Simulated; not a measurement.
# Response to strain in SnTe

Start from SnTe in the rock salt structure (space group Fm-3m, No. 225; a = 6.370 Å). Axes: x, y, z lie along the cube axes.

Strains are applied to the cell and any free atomic positions relax; under biaxial strain the out-of-plane vector relaxes too.

All numbers come from r2SCAN/PAW, no spin-orbit coupling.

Notes on the quantities. pressure: mean of the normal stresses, compression positive; energy relative to the base: free energy F.

```json
[
 {"variant": "base", "pressure": "0.00 GPa", "band gap": "0.13 eV", "shortest interatomic distance": "3.185 Å", "energy relative to the base": "0 meV/atom"},
 {"variant": "biaxial strain +0.42 %, plane normal [111], relaxed out of plane", "pressure": "-0.19 GPa", "band gap": "0.08 eV", "shortest interatomic distance": "3.190 Å", "energy relative to the base": "+0.3 meV/atom"},
 {"variant": "biaxial strain +0.83 %, plane normal [111], relaxed out of plane", "pressure": "-0.4 GPa", "band gap": "zero", "shortest interatomic distance": "3.194 Å", "energy relative to the base": "+1.0 meV/atom"},
 {"variant": "biaxial strain +1.25 %, plane normal [111], relaxed out of plane", "pressure": "-0.6 GPa", "band gap": "zero", "shortest interatomic distance": "3.199 Å", "energy relative to the base": "+2.2 meV/atom"},
 {"variant": "biaxial strain +1.67 %, plane normal [111], relaxed out of plane", "pressure": "-0.8 GPa", "band gap": "zero", "shortest interatomic distance": "3.204 Å", "energy relative to the base": "+3.9 meV/atom"},
 {"variant": "biaxial strain +2.08 %, plane normal [111], relaxed out of plane", "pressure": "-0.9 GPa", "band gap": "zero", "shortest interatomic distance": "3.209 Å", "energy relative to the base": "+5.9 meV/atom"},
 {"variant": "biaxial strain +2.50 %, plane normal [111], relaxed out of plane", "pressure": "[?]", "band gap": "zero", "shortest interatomic distance": "[?]", "energy relative to the base": "[?]"}
]
```

Some entries are withheld; estimate them.


- biaxial strain +2.50 %, plane normal [111], relaxed out of plane, pressure: -1.1 GPa
- biaxial strain +2.50 %, plane normal [111], relaxed out of plane, shortest interatomic distance: 3.214 Å
- biaxial strain +2.50 %, plane normal [111], relaxed out of plane, energy relative to the base: +8.5 meV/atom

With Te present, leaving out spin-orbit coupling can change the band edges. Stability against distortions was not tested. The final runs are not spin-polarised. Gaps under 0.05 eV, about the width of the smearing, are given as zero. The zero or small gap of SnTe can change with the level of theory.
